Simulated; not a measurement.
This concerns the strain energy of Gd, cell A over cell B. The value is E(A) − E(B), in meV per atom.

A: Gd (hcp, P6₃/mmc), 2 atoms in the cell, strained: lattice held at the given values; spin state with PBE: parallel moments, net moment 15.2 μB a cell, k-point mesh 15×15×8 on the run's own vectors.
```yaml
crystal:
  lattice:
    - [3.64982, 0.00000, 0.00000]
    - [-1.82491, 3.16084, 0.00000]
    - [0.00000, 0.00000, 5.87622]
  atoms:
    - { symbol: Gd, position: [0.33333, 0.66667, 0.25000] }
    - { symbol: Gd, position: [0.66667, 0.33333, 0.75000] }
```

B: Gd (hcp, P6₃/mmc), 2 atoms in the cell, strained: lattice held at the given values; spin state with PBE: parallel moments, net moment 15.2 μB a cell, k-point mesh 14×14×8 on the run's own vectors.
```
Gd
1.0
    3.67278     0.00000     0.00000
   -1.83639     3.18072     0.00000
    0.00000     0.00000     5.80299
Gd
2
Direct
  0.33333   0.66667   0.25000
  0.66667   0.33333   0.75000
```

Computed with an electronic-structure code (plane waves, PAW), the program's default PAW set, cutoff 420 eV, 500 eV for r2SCAN. The structures are at rest with PBE, within the held lattices; other levels are single points on them. Neutral cells; Fermi-Dirac smearing of at most 0.10 eV in the solids, energies taken to zero width. The lattices are those relaxed with PBE or held as stated, so at other levels the solids can be strained, which adds to the spread. A dispersion term (D3(BJ), or D4 for r2SCAN) was computed beside these levels and is taken off wherever the name lacks it. Nuclei at rest; no vibrational terms. The runs are scalar-relativistic, without spin-orbit coupling. Runs with 4f elements can settle in higher electronic states, so these values are less sure. No search over spin orders was made beyond those shown.

Problem. Give the value at the level r2SCAN.

Solution. -3 meV/atom for A less B, too close to call.

Problem. List the value at the remaining levels and say how far they part.

Solution. 
| Method | value (meV/atom) | less r2SCAN |
|---|---|---|
| PBE | -1 | 2 |

The levels shown span only 2 meV/atom, too little to tell them apart.

The program is a first-principles code.
